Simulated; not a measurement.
**Response to strain in AlP**

Consider AlP in the zinc blende structure (space group F-43m, No. 216).

```yaml
crystal:
  lattice:
    - [0.00000, 2.75388, 2.75388]
    - [2.75388, 0.00000, 2.75388]
    - [2.75388, 2.75388, 0.00000]
  atoms:
    - { symbol: P, position: [0.25000, 0.25000, 0.25000] }
    - { symbol: Al, position: [0.00000, 0.00000, 0.00000] }
```

Cartesian axes are those of the cell as printed.

Strains are applied to the cell and any free atomic positions relax; under biaxial strain the out-of-plane vector relaxes too; under stress the whole cell relaxes.

Computed with PBE (PAW, scalar-relativistic without spin-orbit coupling).

Notes on the quantities. pressure: mean of the normal stresses, compression positive.

```csv
case,band gap,space group,pressure,shortest interatomic distance,smallest direct gap
base,1.63 eV,F-43m (No. 216),0.0 kbar,2.385 Å,3.09 eV
"biaxial strain −2.70 %, plane normal [001], relaxed out of plane",1.40 eV,I-4m2 (No. 119),24.8 kbar,2.363 Å,3.22 eV
"biaxial strain −0.37 %, plane normal [001], relaxed out of plane",1.60 eV,I-4m2 (No. 119),3.2 kbar,2.382 Å,3.11 eV
"biaxial strain +2.16 %, plane normal [001], relaxed out of plane",?,I-4m2 (No. 119),?,?,?
"biaxial strain −3.22 %, plane normal [110], relaxed out of plane",1.09 eV,Imm2 (No. 44),38.0 kbar,2.337 Å,3.05 eV
"biaxial strain −0.87 %, plane normal [110], relaxed out of plane",1.53 eV,Imm2 (No. 44),10.1 kbar,2.371 Å,3.13 eV
"biaxial strain +1.80 %, plane normal [111], relaxed out of plane",1.53 eV,R3m (No. 160),-20.9 kbar,2.387 Å,2.69 eV
uniaxial strain ε_xx = −5.84 %,1.14 eV,I-4m2 (No. 119),54.7 kbar,2.339 Å,3.39 eV
tensor shear ε_yz = −0.69 %,1.57 eV,Imm2 (No. 44),0.0 kbar,2.380 Å,3.02 eV
"uniaxial stress, 1 GPa tension along z",1.59 eV,I-4m2 (No. 119),–,2.388 Å,3.03 eV
```

Q: Some entries are withheld; estimate them.

A: 
- biaxial strain +2.16 %, plane normal [001], relaxed out of plane, band gap: 1.41 eV
- biaxial strain +2.16 %, plane normal [001], relaxed out of plane, pressure: -17.2 kbar
- biaxial strain +2.16 %, plane normal [001], relaxed out of plane, shortest interatomic distance: 2.403 Å
- biaxial strain +2.16 %, plane normal [001], relaxed out of plane, smallest direct gap: 2.77 eV

Stability under load was not tested beyond the relaxation.
